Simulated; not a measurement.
Structure of amorphous silicon oxynitride (Si$_{24}$O$_{45}$N$_{2}$) (periodic cell):

```xyz
71
Lattice="9.9115 -0.1573 0.1801 -0.1573 11.2755 0.2704 0.1801 0.2704 9.6030" Properties=species:S:1:pos:R:3 pbc="T T T"
Si     1.1615    10.3824     7.0210
Si     1.4927     4.3447     8.4149
Si     8.7253     7.4177     1.2176
Si     8.6828    10.4206     9.2660
Si     1.2791     5.5965     1.4828
Si     6.3321     3.6657     9.1807
Si     8.9131     1.7749     2.7839
Si     6.1935     2.4833     2.2236
Si     4.1884     3.9410     6.7976
Si     3.5327     9.8521     8.6881
Si     0.8714    11.3640     4.0937
Si     9.5134     4.4355     4.1560
Si     2.8633     1.2770     5.6299
Si     4.9419     0.4647     3.6682
Si     6.8914    10.6882     5.7074
Si     4.9246     6.0610     4.4714
Si     2.6900     7.5112     3.1968
Si     0.3357     8.4863     4.9042
Si     9.3461     2.3280     9.3922
Si     9.9151     5.8992     6.7067
Si     7.8025     6.7277     5.1197
Si     3.0316    10.2383     2.1036
Si     6.3482     5.3467     1.7589
Si     5.8108     9.7571     8.1082
O      8.0892     0.3560     6.0386
O      8.6204     8.1349     4.7387
O      6.2176     5.2371     9.8012
O      6.2641     9.4429     6.5565
O      3.5118     6.8796     4.4544
O      4.7453     4.8450     5.5311
O      1.7533     1.4374     4.4233
O      4.2480    11.2440     2.4818
O      6.1040    10.8256     4.3135
O      5.4415     2.4807     0.7709
O      8.8126     8.9603     0.8880
O      2.0434     0.5669     6.8477
O      8.2853     6.2420     6.6146
O      2.9264     4.5786     7.5800
O      2.7526    10.0760     0.5104
O      9.0073     2.9093     3.9761
O      2.5520     6.4936     1.9381
O      5.2170     5.7703     2.8585
O      0.3260     4.8878     5.4120
O      3.5152     8.8074     2.7022
O      0.1142     6.7102     0.9507
O      5.4649     3.6489     7.7996
O      6.2093     6.9567     4.9764
O      7.3680     6.6945     1.5968
O      7.3766     1.3910     2.3799
O      1.1563     7.9495     3.5936
O      3.6755     2.5628     6.1017
O      8.9735     0.6672     9.4368
O      4.7305     8.6654     8.7488
O      0.7104     7.4971     6.1394
O      6.9175     3.9540     2.3990
O      3.9573     0.2391     4.9436
O      1.6687    10.7510     2.8048
O      8.2974     5.5631     4.0640
O      0.5285     5.6561     7.9700
O      9.7348    10.0021     8.1067
O      9.5493     2.3295     1.4047
O      7.8675     3.1240     9.0501
O      1.7305     4.5885     0.3475
O      5.1863     2.0757     3.4523
O      9.5176     0.3739     3.3664
O      7.1373     9.9924     8.9873
O      4.6588    10.9647     8.1188
O      0.6615     4.8901     2.7887
O      2.3225     9.4089     7.6932
N      0.7005     2.9217     8.2671
N      0.7711    10.0993     5.3287
```

Calculation: PBE, not spin-polarised, scalar-relativistic without spin-orbit coupling (plane waves to 420 eV, PAW).

A CHGNet melt-quench gave the starting glass, which DFT then relaxed. O and N atoms were pushed apart under 1.9 Å during the dynamics, to hinder bonds among them. The hot cell started wider than the set density and was brought back towards it in steps. It is the lowest in DFT energy of 2 quenches. It is a model cell: composition and starting density were chosen by hand, and all elements were melted together. No dispersion term was used. Its density started from a set value of 2.20 and ended at 2.20 g/cm³. Cooling (nominally 400 K/ps over its main leg) ran many orders faster than in experiment, which tends to leave more defects and strain. A cell of this size samples the disorder only roughly. The volume was held where the preparation left it and the shape relaxed, at a PBE pressure of 0.1 GPa.

Bonds are counted up to Si-Si 2.60 Å, Si-O 1.92 Å, Si-N 2.18 Å, O-O 1.58 Å, O-N 1.64 Å, N-N 1.70 Å. Two cations that share two anions don't count as bonded, nor two that share one unless they lie closer than Si-Si 2.38 Å.

Question: Give the coordination numbers, mean bond lengths and angles.

Answer: 
Mean coordination of Si by anions: 3.92 (2 with 3, 22 with 4)
Mean coordination of O: 1.98 (1 with 1, 44 with 2)
Mean coordination of N: 2.50 (1 with 2, 1 with 3)
Mean Si-O bond: 1.639 Å (spread 0.032 Å, 89 counted)
Mean Si-N bond: 1.706 Å (spread 0.058 Å, 5 counted)
Bond angle at Si: mean 109.9°, spread 6.0°
Bond angle at O: mean 135.1°, spread 17.5°

Question: Which atoms depart from the most common coordination of their element?

Answer: Si3 has 3 (O45 1.56 Å, O35 1.58 Å, O48 1.58 Å); Si15 has 3 (O25 1.53 Å, O33 1.61 Å, O28 1.63 Å); O25 has 1 (Si15 1.53 Å); the two N atoms differ, so N has no most common coordination: N70 has 2, and N71 has the usual 3 (Si18 1.72 Å, Si1 1.76 Å, Si11 1.77 Å).

Question: List the pairs of like atoms that count as bonded by the rules above.

Answer: There are none by these rules.
